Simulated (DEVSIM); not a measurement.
Model (solved in DEVSIM): 1D drift-diffusion, Boltzmann statistics, complete ionisation; no tunnelling, impact ionisation, image-force lowering or self-heating.

System: GaP n-i-p diode, at 400 K.

```
layer (left to right)  material  thickness (μm)  Nd (cm⁻³)  Na (cm⁻³)  τn (s)  τp (s)
---------------------  --------  --------------  ---------  ---------  ------  ------
1                           GaP           0.240     2.7e18          -  1.2e-7  1.2e-7
2                           GaP           0.200          -     2.5e12  1.2e-7  1.2e-7
3                           GaP            1.90          -     3.1e18  1.2e-7  1.2e-7
```

Left contact: ohmic. Right contact: ohmic. Voltage is applied to the left contact. Recombination: SRH at mid-gap. Mobility is constant in doping. Where it depends on doping, it is μmin + (μ − μmin)/(1 + (N/Nref)^α).

This is a model device: material constants are rounded textbook-type values typed into the input, and sizes, dopings and lifetimes were drawn at random. Values at 300 K; Nc and Nv go as T^1.5, mobilities as T to minus their exponent, the gap by Varshni's rule with the affinity fixed. The table also holds parameters that only a changed run uses.

```csv
parameter,GaP
gap (eV),2.26
affinity (eV),3.8
permittivity,11.1
Nc (cm⁻³),1.8e19
Nv (cm⁻³),1.9e19
μn (cm²/Vs),250
μp (cm²/Vs),150
"μn,min",10
"μp,min",10
"Nref,n",4.4e18
"Nref,p",1e18
αn,0.8
αp,0.85
T exponent of μn,1.6
T exponent of μp,1.98
Cn (cm⁶/s),1e-30
Cp (cm⁶/s),1e-30
Varshni α (eV/K),0.00058
Varshni β (K),372
```

One input was changed, with this effect: potential step across the device at zero bias 2.060 → 1.980 V; dark forward voltage at 100 A/cm² 1.833 → 1.763 V; dark forward voltage at 1 A/cm² 1.670 → 1.599 V.

Task: Which change was it?
A) thickness of layer 3 1.9 → 9.5 μm
B) minority lifetime in layer 1 1.2e-07 → 1.2e-06 s
C) doping Nd of layer 1 2.7e+18 → 2.7e+17 cm^-3
D) Auger recombination switched on
E) doping-dependent mobility in place of the constant one

Result: C, doping Nd of layer 1 2.7e+18 → 2.7e+17 cm^-3
